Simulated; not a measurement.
## CoGe (1 1 0) on silicon (1 1 0) (film strained to the substrate, started from cuts of the bulks and a machine-learned relaxation; slabs Si48 and Co24Ge20, which can lie off the formulas)

A periodic stack without vacuum, CoGe (1 1 0) on silicon (1 1 0) (film strained to the substrate, started from cuts of the bulks and a machine-learned relaxation; slabs Si48 and Co24Ge20, which can lie off the formulas): substrate slab Si48, film Co24Ge20, surface cells [[-1, 2], [-1, -1]] and [[2, 0], [0, 1]], film strained by +2.2 and +2.2 %, outermost planes Si/Si and CoGe/CoGe as cut, which need not be the usual terminations and can put a slab off its formula.

The start was prepared with a machine-learned potential, and the result is one local minimum, with the in-plane cell held and forces under 0.04 eV/Å; the film can end far from its bulk form.

Computed with PBE (plane waves to 420 eV, PAW). No spin–orbit coupling; the runs are not spin-polarised; PBE gaps are too small against experiment. Its k-point mesh 3×4×1, Fermi–Dirac width 0.05 eV.

```
Item                                                                                        Value
--------------------------------------------------------------------------------  ---------------
interface area                                                                            63.5 Å²
period                                                                                    24.03 Å
heights between the nearest atoms of the two slabs at the two interfaces          0.72 and 0.32 Å
Co–Si contacts across the interfaces within 1.22 times the sum of covalent radii  30, mean 2.38 Å
Ge–Si contacts across the interfaces within 1.22 times the sum of covalent radii   9, mean 2.62 Å
hole barrier (PBE, at the middle of a substrate layer that carries a field)               0.20 eV
electron barrier (PBE, at the middle of a substrate layer that carries a field)           0.41 eV
slope of the mean potential energy in the substrate                                -1.5 MV/cm × e
```

```
CELL_PARAMETERS angstrom
      9.47224     0.00069    -0.22911
      0.00101     6.69902     0.06848
     -1.93865    -2.16421    24.05837
ATOMIC_POSITIONS crystal
  Si 0.22388 0.29447 0.09614
  Si 0.55962 0.93232 0.09971
  Si 0.90614 0.65065 0.09283
  Si 0.30452 0.94727 0.09548
  Si 0.64836 0.60287 0.09631
  Si 0.97419 0.31001 0.09798
  Si 0.54261 0.43558 0.00930
  Si 0.85101 0.19310 0.01028
  Si 0.24068 0.52970 0.02542
  Si 0.64716 0.99730 0.01497
  Si 0.08673 0.82373 0.03775
  Si 0.23890 0.16025 0.99140
  Si 0.93659 0.67216 0.25826
  Si 0.27111 0.33257 0.25853
  Si 0.60436 0.99446 0.25932
  Si 0.02093 0.33969 0.25882
  Si 0.35445 0.99952 0.25795
  Si 0.68682 0.66098 0.25754
  Si 0.24883 0.81098 0.17821
  Si 0.58380 0.46589 0.17714
  Si 0.91491 0.15451 0.17786
  Si 0.33352 0.47777 0.17788
  Si 0.66550 0.13358 0.17855
  Si 0.99839 0.82143 0.17823
  Si 0.64723 0.04519 0.42017
  Si 0.98091 0.71551 0.41985
  Si 0.31271 0.37785 0.42078
  Si 0.73033 0.71253 0.41777
  Si 0.06338 0.38159 0.42046
  Si 0.39627 0.04418 0.41692
  Si 0.95931 0.19313 0.33947
  Si 0.29136 0.85432 0.33739
  Si 0.62447 0.51973 0.33813
  Si 0.04177 0.85934 0.33899
  Si 0.37492 0.52179 0.33968
  Si 0.70959 0.18765 0.33949
  Si 0.37991 0.43220 0.59285
  Si 0.71860 0.15310 0.59031
  Si 0.03139 0.77039 0.58408
  Si 0.46043 0.10121 0.57067
  Si 0.73919 0.78699 0.57034
  Si 0.12089 0.43899 0.58185
  Si 0.66071 0.56148 0.49586
  Si 0.00866 0.23983 0.50279
  Si 0.33681 0.89932 0.49697
  Si 0.75696 0.23563 0.50055
  Si 0.08644 0.90371 0.50051
  Si 0.41329 0.56173 0.50345
  Co 0.79177 0.30268 0.67461
  Co 0.25378 0.33723 0.67005
  Co 0.47453 0.60230 0.67387
  Co 0.01398 0.59436 0.67150
  Co 0.40955 0.98703 0.71440
  Co 0.87807 0.92132 0.64062
  Co 0.60083 0.92658 0.63631
  Co 0.14605 0.93730 0.66032
  Ge 0.72335 0.63207 0.67149
  Ge 0.25022 0.67802 0.71487
  Ge 0.35423 0.84710 0.62275
  Ge 0.00999 0.22803 0.64440
  Co 0.79897 0.88486 0.80325
  Co 0.31708 0.87891 0.80627
  Co 0.56392 0.13240 0.81159
  Co 0.04999 0.13421 0.81394
  Co 0.46042 0.51895 0.84019
  Co 0.95297 0.51587 0.84678
  Co 0.68456 0.48996 0.76586
  Co 0.18848 0.46369 0.77943
  Ge 0.45062 0.35218 0.74264
  Ge 0.94301 0.42347 0.75272
  Ge 0.67821 0.08633 0.72619
  Ge 0.19969 0.12608 0.74305
  Ge 0.80646 0.22016 0.84132
  Ge 0.31189 0.23475 0.84541
  Ge 0.54297 0.77710 0.77140
  Ge 0.96065 0.88536 0.73553
  Co 0.83747 0.39461 0.93776
  Co 0.34094 0.44669 0.94490
  Co 0.60319 0.67453 0.94591
  Co 0.10334 0.65237 0.94761
  Co 0.46183 0.11943 0.96596
  Co 0.01187 0.01728 0.96689
  Co 0.71887 0.01832 0.91440
  Co 0.22143 0.01207 0.90166
  Ge 0.48737 0.89784 0.88175
  Ge 0.98535 0.87596 0.87494
  Ge 0.72470 0.64062 0.86301
  Ge 0.22092 0.64950 0.86402
  Ge 0.84894 0.73229 0.97802
  Ge 0.36181 0.79839 0.97356
  Ge 0.58393 0.32417 0.90796
  Ge 0.06879 0.31042 0.91407
```
